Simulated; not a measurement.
rock salt LiCl, (110) cell, strained to SrO (held in plane at the lattice of SrO): strain +0.88 and +0.88 % in plane, -0.45 % along the normal after relaxing.

```
CELL_PARAMETERS angstrom
      3.67359     0.00000     0.00000
      0.00000     5.19525     0.00000
      0.00000     0.00000     3.62515
ATOMIC_POSITIONS crystal
  Li 0.00000 0.00000 0.00000
  Cl 0.00000 0.50000 0.00000
  Li 0.50000 0.50000 0.50000
  Cl 0.50000 0.00000 0.50000
```

Values marked by level come from PBE (plane waves to 420 eV, PAW); r2SCAN (plane waves to 500 eV, PAW); HSE06 (plane waves to 420 eV, PAW). Geometries and values that name no level are of the first. Scalar-relativistic, without spin–orbit coupling; PBE gaps are too small against experiment. Its k-point mesh 9×6×9, Fermi–Dirac width 0.01 eV. HSE06 ran on meshes of its own (6×4×6); its edges and gaps are taken over the mesh and over extra points off it, mostly where PBE has its edges.

All levels ran on one geometry.

```tsv
level	mesh	gap (eV)	valence edge over the mean potential (eV)	conduction edge (eV)
PBE	9×6×9	6.15	-0.47	5.68
r2SCAN	9×6×9	7.04	-0.85	6.19
HSE06	6×4×6	___	___	___
```

Task: Fill in the missing entries.

Result: 
- HSE06, gap (eV): 7.54
- HSE06, valence edge over the mean potential (eV): -1.44
- HSE06, conduction edge (eV): 6.10
